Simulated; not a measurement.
Start of a relaxation of (Al,Ga)(P,As) alloy cell Al2Ga2As3P (zinc blende start), prepared with a machine-learned potential:

```xyz
16
Lattice="-0.0006 5.6746 5.6734 5.6728 0.0000 5.6728 5.6734 5.6746 -0.0006" Properties=species:S:1:pos:R:3 pbc="T T T"
Al     0.0600    -0.0441    -0.0600
Ga     2.8367     2.8307    -0.0003
Ga     2.8993    -0.0527     2.7734
Ga     5.6731     2.8307     2.8361
Al    -0.0003     2.9364     2.8367
Ga     2.7734     5.6219     2.8993
Al     2.8361     2.9364     5.6731
Al     5.6127     5.6305     5.7328
As     1.3863     1.4220     1.4369
As     4.2619     4.2745     1.4108
As     4.2359     1.4220     4.2864
As     7.0842     4.2745     4.2613
P      1.4197     4.2351     4.2530
As     4.2864     7.0966     4.2359
P      4.2524     4.2351     7.0931
As     7.1096     7.0966     7.0591
```

These are PBE (plane waves to 420 eV, PAW) values and carry that method's errors. Spin–orbit coupling is left out. Its k-point mesh 4×4×4, Fermi–Dirac width 0.01 eV.

Held fixed: nothing of the cell; free forces relaxed under 0.03 eV/Å.

### Question
What does it relax into, and how much energy is released?

### Answer
The energy falls by 0.099 eV, and the end has space group Ima2, which the start had and the run cannot lower.

```xyz
16
Lattice="-0.0019 5.6784 5.6761 5.6743 0.0000 5.6743 5.6761 5.6784 -0.0019" Properties=species:S:1:pos:R:3 pbc="T T T"
Al     0.0355    -0.0266    -0.0355
Ga     2.8381     2.8332    -0.0009
Ga     2.8665    -0.0248     2.8078
Ga     5.6752     2.8332     2.8362
Al    -0.0009     2.8951     2.8381
Ga     2.8078     5.6536     2.8665
Al     2.8362     2.8951     5.6752
Al     5.6388     5.6518     5.7098
As     1.4064     1.4195     1.4199
As     4.2629     4.2654     1.4114
As     4.2543     1.4195     4.2678
As     7.0875     4.2654     4.2610
P      1.4176     4.2539     4.2567
As     4.2678     7.0979     4.2543
P      4.2548     4.2539     7.0937
As     7.0942     7.0979     7.0807
```
